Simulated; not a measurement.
**Thickness series in Gd**

Base system: Gd in the hcp (Mg type) structure (space group P6_3/mmc, No. 194; ferromagnetic).

```
Gd
1.0
    3.63925     0.00000     0.00000
   -1.81962     3.15168     0.00000
    0.00000     0.00000     5.90920
Gd
2
Direct
  0.33333   0.66667   0.75000
  0.66667   0.33333   0.25000
```

Cartesian axes are those of the cell as printed.

Free-standing slabs (1 atom(s) a layer) normal to the z axis with 15 Å of vacuum; in-plane cell held at bulk.

Computed with r2SCAN, PAW, 500 eV (no spin-orbit coupling).

Notes on the quantities. excess energy per area of both faces: slab less bulk energy over the cell's area: twice a surface energy; uncertain by up to 0.10 J/m²; layer's space group: with vacuum.

```tsv
case	excess energy per area of both faces	shortest interatomic distance	largest site moment	layer's space group	thickness between the outermost nuclei
base	–	3.626 Å	7.59 μB	–	–
1 layer	–	3.639 Å	___	P6/mmm (No. 191)	–
2 layers	1.83 J/m²	3.502 Å	7.72 μB	P-3m1 (No. 164)	2.80 Å
3 layers	1.83 J/m²	3.574 Å	7.81 μB	P-6m2 (No. 187)	5.78 Å
4 layers	1.81 J/m²	___	7.81 μB	P-3m1 (No. 164)	8.73 Å
5 layers	1.8 J/m²	___	7.83 μB	P-6m2 (No. 187)	11.68 Å
6 layers	1.8 J/m²	3.550 Å	7.83 μB	P-3m1 (No. 164)	14.63 Å
7 layers	1.8 J/m²	3.549 Å	___	P-6m2 (No. 187)	17.59 Å
```

Problem. Complete the table.

Solution. 
- 1 layer, largest site moment: 8.26 μB
- 4 layers, shortest interatomic distance: 3.544 Å
- 5 layers, shortest interatomic distance: 3.546 Å
- 7 layers, largest site moment: 7.84 μB

Other magnetic orders, which the real material may have, were not ruled out. The state of the 4f shell was not checked for lower solutions. Slab and bulk use different k-meshes, which limits the precision of the excess energy. Whether these cells are dynamically stable was not tested.
